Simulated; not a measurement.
**A Co vacancy (surface) in a 3x3 cell of the 1x1 (0001) surface of hcp Co, ferromagnetic**

The numbers are results of PBE (plane waves to 420 eV, PAW), not measurements.

Set-up: 35 atoms, 6.0 Å thick at the start (thin: gaps and levels are the slab's own); mesh 5x5x1; 0.1 eV smearing; dipole correction on; 9 atoms held, the rest relaxed; symmetry of the start imposed; spin-polarised, no spin-orbit, no U.

```
Item                                                                                   Value
----------------------------------------------------------------------------------  --------
formation energy against hcp Co, ferromagnetic                                       1.46 eV
work function of the top face                                                        4.76 eV
change of the work function                                                         -0.20 eV
change of the step from the bottom to the top vacuum level, against the clean slab  -0.22 eV
energy released by relaxation                                                       0.038 eV
magnetic moment of the cell                                                         59.66 μB
largest move of a host atom                                                           0.04 Å
```
